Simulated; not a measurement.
Start of a relaxation of Zn(Se,O) alloy cell Zn8OSe7 (zinc blende start), prepared with a machine-learned potential:

```xyz
16
Lattice="0.0000 5.6054 5.6054 5.6054 0.0000 5.6054 5.6054 5.6054 0.0000" Properties=species:S:1:pos:R:3 pbc="T T T"
Zn    -0.0107     0.0107     0.0107
Zn     2.6175     2.9878    -0.1852
Zn     2.6175    -0.1852     2.9879
Zn     5.7905     2.9878     2.9879
Zn    -0.0107     2.7920     2.7920
Zn     2.8134     5.6161     2.7920
Zn     2.8134     2.7920     5.6161
Zn     5.7905     5.4202     5.4202
Se     1.4692     1.4013     1.4013
Se     4.2040     4.1362     1.4013
Se     4.2040     1.4013     4.1362
O      7.0067     4.2040     4.2040
Se     1.4013     4.2040     4.2040
Se     4.2040     7.0067     4.2719
Se     4.2040     4.2719     7.0067
Se     6.9388     7.0067     7.0067
```

All values below come from PBE (plane waves to 420 eV, PAW). Spin–orbit coupling is left out. Its k-point mesh 4×4×4, Fermi–Dirac width 0.01 eV.

Held fixed: nothing of the cell; free forces relaxed under 0.03 eV/Å.

### Question
What does it relax into, and how much energy is released?

### Answer
The energy falls by 0.061 eV, and the end has space group F-43m, which the start had and the run cannot lower.

```xyz
16
Lattice="0.0000 5.5966 5.5966 5.5966 0.0000 5.5966 5.5966 5.5966 0.0000" Properties=species:S:1:pos:R:3 pbc="T T T"
Zn    -0.0126     0.0126     0.0126
Zn     2.6259     2.9707    -0.1724
Zn     2.6259    -0.1724     2.9707
Zn     5.7689     2.9707     2.9707
Zn    -0.0126     2.7856     2.7856
Zn     2.8109     5.6092     2.7856
Zn     2.8109     2.7856     5.6092
Zn     5.7689     5.4242     5.4242
Se     1.4257     1.3991     1.3991
Se     4.1974     4.1709     1.3991
Se     4.1974     1.3991     4.1709
O      6.9957     4.1974     4.1974
Se     1.3991     4.1974     4.1974
Se     4.1974     6.9957     4.2240
Se     4.1974     4.2240     6.9957
Se     6.9691     6.9957     6.9957
```
